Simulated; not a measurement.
DFT, PBE, plane waves, the program's default PAW files: bcc W, atoms displaced (W128), 128 atoms. Basis and mesh were picked for this test and aren't claimed converged.

```json
{
 "cell": "12.66, 12.66, 12.66 Å; 90, 90, 90°",
 "distance_to_the_nearest_atom": "2.62 to 2.72 Å",
 "task": "single point",
 "k mesh": "2×2×2",
 "hamiltonian.xc": "pbe",
 "kind_of_files": "paw",
 "scf.occupations.method": "fermi_dirac",
 "scf.occupations.width": "0.1 eV",
 "output.forces": "true",
 "accuracy": "medium (default)",
 "basis.precision": "auto (default)",
 "basis.xc_grid": "2 (default)",
 "scf.eigensolver.kind": "auto (default)",
 "scf.mixing.algorithm": "auto (default)",
 "scf.mixing.preconditioner": "auto (default)",
 "scf.convergence.dr2_threshold": "1e-06 (default)",
 "scf.lower_state_search": "light (default)",
 "k-points after symmetry": "8",
 "bands_at_the_start": "1076",
 "electrons": "1792",
 "plane waves at Γ": "39607",
 "cutoff (eV)": "420",
 "FFT grid": "90×90×90",
 "symmetry_operations": "1"
}
```

Machine: one whole node with four NVIDIA GB200 cards and two Grace (Neoverse V2) sockets of 72 cores, of which 136 in all may be used; each card has its host threads on the socket beside it.

Times are medians of repeated runs, from launch to exit, start-up of the cards included. No other job ran on the node; its own services took about 4 cores, and under one core (or 1.5 %) of those that a run was pinned to. Processes are pinned to neighbouring cores unless said otherwise. Build: release build for Arm (Neoverse V2), with CUDA, one process with threads. Other compilers and libraries give other times. Scratch files lie in a memory file system.

Many jobs like this one are to be run. Ways to fill the node:
- 2 copies of 2 cards, 64 host threads
- 136 CPU threads, no card
- 4 cards, 128 host threads
- 4 copies of 1 card, 32 host threads
- 4 copies of 34 CPU threads, no card

Which way finishes the most jobs an hour?

4 copies of 1 card, 32 host threads: 2500 jobs an hour. At the low end 136 CPU threads, no card gives 120. Alone on the node a one-card run takes 3.1 s, beside three others 5.8 s.

```tsv
way	time till all copies end	jobs an hour
4 copies of 1 card, 32 host threads	5.8 s	2500
2 copies of 2 cards, 64 host threads	4.6 s	1600
4 cards, 128 host threads	5.1 s	710
4 copies of 34 CPU threads, no card	73 s	200
136 CPU threads, no card	29 s	120
```

Keys are those of the program.
